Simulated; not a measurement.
## (Pb,Sn)(Se,Te): Pb3SnSe2Te2

A 16-atom cell of (Pb,Sn)(Se,Te) started in the rock salt structure, site fractions Pb 0.750, Sn 0.250, Se 0.500, Te 0.500, short-range order -0.33 among the nearest mixed sites (0 is random, a negative value favours unlike neighbours), space group P4/mmm at the end, an ordered arrangement that its symmetry holds. Each Sn has four Se neighbours at 3.190 Å besides its two Te; these Sn–Se contacts fall just outside the cutoff of the bond rows below and so aren't listed there.

The mixing enthalpy is taken against the end members in the rock salt type (which need not be the stable form of SnSe), relaxed in the same cell and mesh, with SnSe and SnTe held in the symmetric form, which may not be a minimum.

Values marked by level come from PBE (plane waves to 420 eV, PAW); HSE06 (plane waves to 420 eV, PAW). Geometries and values that name no level are of the first. Scalar-relativistic, without spin–orbit coupling; with elements this heavy it can move edges by tenths of an eV. Its k-point mesh 4×4×4, Fermi–Dirac width 0.01 eV. HSE06 ran on meshes of its own (3×3×3); its edges and gaps are taken over the mesh and over extra points off it, mostly where PBE has its edges.

```
Property                                                                                           Value
----------------------------------------------------------  --------------------------------------------
volume per atom                                                                                 32.37 Å³
Pb–Te bonds (within 1.22 times the sum of covalent radii)   3.188 Å on average, from 3.182 to 3.190 (20)
Pb–Se bonds (within 1.22 times the sum of covalent radii)   3.186 Å on average, from 3.182 to 3.190 (16)
Sn–Te bonds (within 1.22 times the sum of covalent radii)    3.182 Å on average, from 3.182 to 3.182 (4)
mixing enthalpy per site of the first mixed sublattice                                            82 meV
departure of the mean lattice parameter from Vegard's line                                        +0.3 %
PBE gap over the mesh and listed points off it                                       closed or nearly so
HSE06 gap (3×3×3 mesh)                                                                            closed
```

```xyz
16
Lattice="0.0000 6.3794 6.3633 6.3794 0.0000 6.3633 6.3794 6.3794 0.0000" Properties=species:S:1:pos:R:3 pbc="T T T"
Pb     0.0000     0.0000     0.0000
Sn     3.1897     3.1897     0.0000
Pb     3.1897     0.0000     3.1816
Pb     6.3794     3.1897     3.1816
Pb     0.0000     3.1897     3.1816
Pb     3.1897     6.3794     3.1816
Sn     3.1897     3.1897     6.3633
Pb     6.3794     6.3794     6.3633
Te     3.1897     3.1897     3.1816
Te     6.3794     6.3794     3.1816
Se     6.3794     3.1897     6.3633
Se     9.5692     6.3794     6.3633
Se     3.1897     6.3794     6.3633
Se     6.3794     9.5692     6.3633
Te     6.3794     6.3794     9.5449
Te     9.5692     9.5692     9.5449
```
